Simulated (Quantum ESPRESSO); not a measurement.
A working Quantum ESPRESSO input for DyAl (Pm-3m, 2 atoms in the cell) (DFT, LDA (PZ), plane waves, SSSP 1.1.2 efficiency (PBE) pseudopotentials):

```fortran
&CONTROL
  calculation = 'scf',
  outdir = './out',
  pseudo_dir = './',
  tprnfor = .true.,
  tstress = .true.,
/
&SYSTEM
  ibrav = 0,
  nat = 2,
  ntyp = 2,
  ecutwfc = 50,
  ecutrho = 400,
  occupations = 'smearing',
  smearing = 'gaussian',
  degauss = 0.0073499,
  nspin = 2,
  starting_magnetization(1) = 0.250,
  input_dft = 'pz',
/
&ELECTRONS
  conv_thr = 1.0e-11,
  mixing_beta = 0.3,
/
ATOMIC_SPECIES
Dy   162.5000  Dy.GGA-PBE-paw-v1.0.UPF
Al    26.9815  Al.pbe-n-kjpaw_psl.1.0.0.UPF
CELL_PARAMETERS {angstrom}
   3.583560000     0.000000000     0.000000000
   0.000000000     3.583560000     0.000000000
   0.000000000     0.000000000     3.583560000
ATOMIC_POSITIONS {angstrom}
Dy    1.791780000    1.791780000    1.791780000
Al    0.000000000    0.000000000    0.000000000
K_POINTS {automatic}
9 9 9  0 0 0
```

The run converged in 22 iterations: free energy E − TS -10875.4225 eV; Fermi level (on the code's own zero) 11.09 eV; pressure -3.94 GPa; size of the cell's spin moment 4.69 μB; site moments (μB, in the program's spheres or projections) Dy 4.70, Al -0.03. Each of these slips is then made, one at a time:

(1)
```diff
+  tot_magnetization = 25,
```

(2)
```diff
-  starting_magnetization(1) = 0.250,
+  starting_magnetization(1) = 1.000,
-Dy   162.5000  Dy.GGA-PBE-paw-v1.0.UPF
-Al    26.9815  Al.pbe-n-kjpaw_psl.1.0.0.UPF
+Dy   162.5000  Al.pbe-n-kjpaw_psl.1.0.0.UPF
+Al    26.9815  Dy.GGA-PBE-paw-v1.0.UPF
-Dy    1.791780000    1.791780000    1.791780000
-Al    0.000000000    0.000000000    0.000000000
+Dy  1.791780000    1.791780000    1.791780000
+Al  0.000000000    0.000000000    0.000000000
```

Predict the outcome of each change.


(1) A total moment larger than the electron count allows. The program stopped with an error at about iteration 1.
```
Error in routine efermig (1):
internal error, cannot bracket Ef
```

(2) Potential files assigned to the wrong elements. The run converged in 53 iterations without an error; against the sound input the pressure hardly changes (-3.94 to -3.96 GPa) and the size of the net moment goes from 2.35 to 0.00 μB/atom. The two sites of this structure are equivalent, so the swap gives the same crystal. But the starting moment now sits on the Al potential and Dy starts with none, and the run ends in a non-magnetic state of higher energy, not the ground state.

The starting cell comes from a database of computed structures (which also holds hypothetical and non-ambient phases and stackings), without a prior relaxation at this level. With one magnetic atom in the cell only a parallel order is possible. With U or open f shells several self-consistent states can exist. The f electrons are in the valence without U or exact exchange, which can misplace them near the Fermi level. Spin-orbit terms, which matter for f shells, are left out. In the base run, with a pressure of about -4 GPa the cell is away from its equilibrium volume at this level.

Left out of this page: 3 runs of the series outside the window shown, repeating another row's setting, or not comparable.
